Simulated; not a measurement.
Results of RPBE (plane waves, PAW) for rock-salt ZnO (high-pressure phase).

Settings: plane-wave cutoff 520 eV, 14×14×14 k mesh, Fermi–Dirac smearing 0.01 eV, scalar-relativistic PAW data made under PBE.

Properties against volume:

```tsv
V (Å³/atom)	P (GPa)	direct gap at Γ (eV)	smallest gap on the k mesh (eV)
9.849	10.62	2.298	0.954
10.058	6.67	2.127	0.860
10.268	3.14	1.964	0.771
10.477	-0.02	1.810	0.686
10.687	-2.85	1.664	0.604
10.896	-5.38	1.525	0.526
11.106	-7.65	1.393	0.451
```

The fundamental gap (0.69 eV at the equilibrium volume, with added k points) lies elsewhere than Γ–Γ.

Note: the relaxation could not lower the start's symmetry, so the cell can be a saddle point above a distorted one.

The program is a first-principles code.
